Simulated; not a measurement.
Related cells compared by their work function (top / bottom face where they differ).

Cell A: a slab of Al (fcc, Fm-3m) cut along (111), 80 atoms, hexagonal cell of 11.43 Å (113.1 Å²), symmetry P-3m1 within 0.02 Å, 9.4 Å thick under 16 Å of vacuum, in-plane vectors held at the crystal's; planes from bottom to top: Al16 × 5; all atoms within 0.5 Å of the crystal's sites, so no reconstruction; spin state with PBE: run without spin, k-point mesh 4×4×1.
```
Al
1.0
   11.42999     0.00000     0.00000
   -5.71499     9.89866     0.00000
    0.00000     0.00000    25.20678
Al
80
Direct
  0.20833   0.20833   0.31349
  0.20833   0.45833   0.31349
  0.20833   0.70833   0.31349
  0.20833   0.95833   0.31349
  0.45833   0.20833   0.31349
  0.45833   0.45833   0.31349
  0.45833   0.70833   0.31349
  0.45833   0.95833   0.31349
  0.70833   0.20833   0.31349
  0.70833   0.45833   0.31349
  0.70833   0.70833   0.31349
  0.70833   0.95833   0.31349
  0.95833   0.20833   0.31349
  0.95833   0.45833   0.31349
  0.95833   0.70833   0.31349
  0.95833   0.95833   0.31349
  0.29167   0.37500   0.40731
  0.29167   0.62500   0.40731
  0.29167   0.87500   0.40731
  0.29167   0.12500   0.40731
  0.54167   0.37500   0.40731
  0.54167   0.62500   0.40731
  0.54167   0.87500   0.40731
  0.54167   0.12500   0.40731
  0.79167   0.37500   0.40731
  0.79167   0.62500   0.40731
  0.79167   0.87500   0.40731
  0.79167   0.12500   0.40731
  0.04167   0.37500   0.40731
  0.04167   0.62500   0.40731
  0.04167   0.87500   0.40731
  0.04167   0.12500   0.40731
  0.37500   0.29167   0.50000
  0.37500   0.54167   0.50000
  0.37500   0.79167   0.50000
  0.37500   0.04167   0.50000
  0.62500   0.29167   0.50000
  0.62500   0.54167   0.50000
  0.62500   0.79167   0.50000
  0.62500   0.04167   0.50000
  0.87500   0.29167   0.50000
  0.87500   0.54167   0.50000
  0.87500   0.79167   0.50000
  0.87500   0.04167   0.50000
  0.12500   0.29167   0.50000
  0.12500   0.54167   0.50000
  0.12500   0.79167   0.50000
  0.12500   0.04167   0.50000
  0.20833   0.20833   0.59269
  0.20833   0.45833   0.59269
  0.20833   0.70833   0.59269
  0.20833   0.95833   0.59269
  0.45833   0.20833   0.59269
  0.45833   0.45833   0.59269
  0.45833   0.70833   0.59269
  0.45833   0.95833   0.59269
  0.70833   0.20833   0.59269
  0.70833   0.45833   0.59269
  0.70833   0.70833   0.59269
  0.70833   0.95833   0.59269
  0.95833   0.20833   0.59269
  0.95833   0.45833   0.59269
  0.95833   0.70833   0.59269
  0.95833   0.95833   0.59269
  0.29167   0.37500   0.68651
  0.29167   0.62500   0.68651
  0.29167   0.87500   0.68651
  0.29167   0.12500   0.68651
  0.54167   0.37500   0.68651
  0.54167   0.62500   0.68651
  0.54167   0.87500   0.68651
  0.54167   0.12500   0.68651
  0.79167   0.37500   0.68651
  0.79167   0.62500   0.68651
  0.79167   0.87500   0.68651
  0.79167   0.12500   0.68651
  0.04167   0.37500   0.68651
  0.04167   0.62500   0.68651
  0.04167   0.87500   0.68651
  0.04167   0.12500   0.68651
```

Cell B: a slab of Nb (bcc, Im-3m) cut along (110), 40 atoms, oblique cell of 6.62 × 9.93 Å (62.0 Å²), symmetry Cmmm within 0.02 Å, 9.2 Å thick under 16 Å of vacuum, in-plane vectors held at the crystal's; planes from bottom to top: Nb8 × 5; all atoms within 0.5 Å of the crystal's sites, so no reconstruction; spin state with PBE: run without spin, k-point mesh 6×4×1.
```xyz
40
Lattice="6.6230 0.0000 0.0000 -3.3115 9.3664 0.0000 0.0000 0.0000 25.2592" Properties=species:S:1:pos:R:3 pbc="T T T"
Nb     1.6558     1.1708     8.0516
Nb     1.6558     3.5124    10.2890
Nb     1.6558     5.8540    12.6296
Nb     1.6558     8.1956    14.9702
Nb     4.9673     1.1708    17.2076
Nb     0.0000     3.5124     8.0516
Nb     0.0000     5.8540    10.2890
Nb     0.0000     8.1956    12.6296
Nb     3.3115     1.1708    14.9702
Nb     3.3115     3.5124    17.2076
Nb     3.3115     8.1956     8.0516
Nb     0.0000     1.1708    10.2890
Nb     0.0000     3.5124    12.6296
Nb     0.0000     5.8540    14.9702
Nb     0.0000     8.1956    17.2076
Nb    -1.6558     5.8540     8.0516
Nb    -1.6558     8.1956    10.2890
Nb     1.6558     1.1708    12.6296
Nb     1.6558     3.5124    14.9702
Nb     1.6558     5.8540    17.2076
Nb     4.9673     1.1708     8.0516
Nb     4.9673     3.5124    10.2890
Nb    -1.6558     5.8540    12.6296
Nb    -1.6558     8.1956    14.9702
Nb     1.6558     1.1708    17.2076
Nb     3.3115     3.5124     8.0516
Nb     3.3115     5.8540    10.2890
Nb     3.3115     8.1956    12.6296
Nb     0.0000     1.1708    14.9702
Nb     0.0000     3.5124    17.2076
Nb     0.0000     8.1956     8.0516
Nb     3.3115     1.1708    10.2890
Nb     3.3115     3.5124    12.6296
Nb     3.3115     5.8540    14.9702
Nb     3.3115     8.1956    17.2076
Nb     1.6558     5.8540     8.0516
Nb     1.6558     8.1956    10.2890
Nb     4.9673     1.1708    12.6296
Nb     4.9673     3.5124    14.9702
Nb    -1.6558     5.8540    17.2076
```

Plane-wave PAW calculations with the program, its default PAW set, cutoff 420 eV, 500 eV for r2SCAN. The structures are at rest with PBE, within the held lattices; other levels are single points on them. Neutral cells; Fermi-Dirac smearing of at most 0.10 eV in the solids, energies taken to zero width. The lattices are those relaxed with PBE, so at other levels the solids can be strained, which adds to the spread. Larger cells are relaxed from a start prepared with the learned potential CHGNet, on a coarser mesh till forces fall under 0.03 eV/Å, which some starts already meet. No structure search was made; lower ones may exist. No correction for cell size. Spin-orbit coupling is left out. A dispersion term ran beside these levels; it doesn't touch the electrons. Vacuum level less Fermi level; the slabs are metallic.

Question: Give the work function (top / bottom face where they differ) (eV) at the level PBE, cell by cell.

Answer: 
```tsv
cell	PBE
A	4.11
B	4.49
```

With PBE the top face's value of B exceeds that of A by 0.38 eV.

Question: And at the other levels?

Answer: 
| cell | r2SCAN |
|---|---|
| A | 4.16 |
| B | 4.57 |

With r2SCAN the top face's value of B exceeds that of A by 0.41 eV.
